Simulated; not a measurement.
Worked calculations on one periodic cell of amorphous Si$_{30}$N$_{41}$Sc: Si30N41Sc, 72 atoms, volume 813.2 Å³, made by a melt-quench on the CHGNet potential and relaxed with DFT. N atoms were pushed apart under 1.9 Å during the dynamics, to hinder bonds among them. It is a model cell: composition and starting density were chosen by hand, and all elements were melted together. Cycles of charging were run to anneal it. Level of theory: PBE, scalar-relativistic without spin-orbit coupling (plane waves to 420 eV, PAW). Sampling: a 2×2×2 Γ-centred mesh; Fermi-Dirac width 0.02 eV; no spin polarisation. Its volume was held where the quench left it, its shape was held as a cube, and it stands at a mean pressure of 1.2 GPa with stress components up to 3.4 GPa; the relaxation ran on the zone centre alone. Its density is the set 2.985 g/cm³. The cell is small and was quenched far faster than a real film, so it is one sample of the glass.

Count formal charges (Si +4, N -3, Sc +3). What does the count lead one to expect at the Fermi level, and what does the calculation give?

30 × (+4) + 41 × (-3) + 1 × (+3) = 0. The charges balance, so the anion-derived valence states can be full and a gap can open. On this mesh the highest filled and lowest empty level lie 2.49 eV apart, the PBE gap of this cell.

Four energies for a hole at PBE on the zone centre alone (charged cells in a uniform background, spin-polarised): neutral at the neutral geometry -37006.859 eV; charged at the neutral geometry -37014.325 eV; charged and relaxed -37014.446 eV; neutral at the charged geometry -37006.708 eV.

Find the two relaxation energies and their sum, the reorganisation energy.

On charging: -37014.325 − (-37014.446) = 0.121 eV. On discharging: -37006.708 − (-37006.859) = 0.151 eV. The sum is 0.272 eV. The carrier's level spreads over 10 of the 72 atoms' worth, so it counts as partly localised, most on one N atom with neighbours Si 1.71 Å, Si 1.75 Å, Si 1.75 Å (neutral geometry). The values are uncorrected: the image energy of a point charge in this cell, 2.84 × 14.40 / (2 × 9.3) = 2.2 eV before screening, is screened by electrons alone at the fixed geometry and by ions too after relaxing, and the carrier can be spread before it relaxes, so each term can be off by up to that value times 1/ε∞, some tenths of an eV. PBE's self-interaction favours spread-out carriers, so a hybrid can localise more.
